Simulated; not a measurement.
The slab is Si(100) 2x1 dimer surface, one row of 4 dimers, 5 layers, bottom layer H-capped and fixed, every top atom capped by H; cell 7.7 x 15.3 Å; about 5 Å thick over the host's atoms, 24 atoms held; the lower dihydride is canted and the layers over it are shifted sideways by a few tenths of an Å, alike in all states. Calculation: PBE-D3(BJ) (plane waves to 420 eV, PAW). Sampling: 2x1x1 k points. The slab states were run without spin polarisation. Results hold for this slab, coverage and mesh. No zero-point or entropy terms are included. Each state was relaxed from one prepared geometry.

One CF2 a cell is brought to Si(100)-2x1:H. Relaxed result near the molecule:

```csv
atom,x (Å),y (Å),z (Å)
H(30),8.813,4.429,9.008
H(31),4.597,4.421,9.007
H(60),4.605,8.325,9.009
H(61),8.820,8.332,9.008
C(d0),6.703,6.382,10.050
F(d1),7.735,6.509,10.857
F(d2),5.670,6.255,10.856
```

What is the adsorption energy against the free CF2 and the slab before, and how much of it is dispersion?

-0.14 eV (negative: bound); the D3 term gives -0.14 eV of it. Its closest contacts to the rest of the cell: F(d1)...H(61) 2.81 Å, F(d2)...H(31) 2.82 Å, F(d2)...H(60) 2.97 Å.
